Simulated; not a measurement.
Start from In2O3 (space group P-3m1, No. 164; a hypothetical phase, not in the database extracts checked).

```
In2O3
1.0
    3.41911     0.00000     0.00000
   -1.70956     2.96104     0.00000
    0.00000     0.00000     6.09373
In O
2 3
Direct
  0.33333   0.66667   0.76377
  0.66667   0.33333   0.23623
  0.33333   0.66667   0.34661
  0.66667   0.33333   0.65339
  0.00000   0.00000   0.00000
```

Method: DFT with PBEsol, PAW potentials and a 420 eV plane-wave cutoff, no SOC.

For the base:

| Item | Value |
|---|---|
| Gap between the host's bands | 0.70 eV |
| Gap character | indirect, k = (0, 1/4, 1/4) in the run's primitive reciprocal basis → Γ |

Now apply this change: hole doping at 5.0×10^21 cm⁻³ (0.308 per cell), with a uniform compensating background at fixed cell, with the atoms relaxed, no spin polarisation and a 300 K Fermi–Dirac width.

Problem. Predict the new Fermi level from band edge, gap between the host's bands and gap character.

Solution. The Fermi level relative to the doped band's edge (positive inside the band; to 0.05 eV) amounts to +0.05 eV; the gap between the host's bands rises by 0.19 eV to 0.89 eV; the gap character is still indirect, k = (0, 1/4, 1/4) in the run's primitive reciprocal basis → Γ.

Carriers are added with a uniform compensating background; total energy and stress of such cells depend on the potential's zero and are not compared; many-body gap narrowing is missing at this level. Stability against distortions was not tested. The base started in P3m1 and relaxed to P-3m1 at this level.
